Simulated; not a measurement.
Start from WSe2 in the 2H-MoS2 type structure (space group P6_3/mmc, No. 194; a = 3.2999 Å, c = 13.1513 Å; layered, stacked along the Cartesian z axis).

The values are results of DFT with r2SCAN+rVV10, PAW potentials and a 500 eV plane-wave cutoff, no spin-orbit coupling, not measurements.

For the base:

```
Quantity               Value
-------------------  -------
Lattice parameter a  3.300 Å
Smallest direct gap  1.61 eV
```

Now apply this change: every W is replaced by Mo, then cell and atoms are relaxed.

Predict the new lattice parameter a.

The lattice parameter a increases by 0.005 Å (3.300 Å → 3.305 Å).

What happens to the smallest direct gap?

The smallest direct gap shrinks by 0.12 eV, from 1.61 eV to 1.49 eV.

With W present, leaving out spin-orbit coupling can change the band edges. Whether these cells are dynamically stable was not tested.
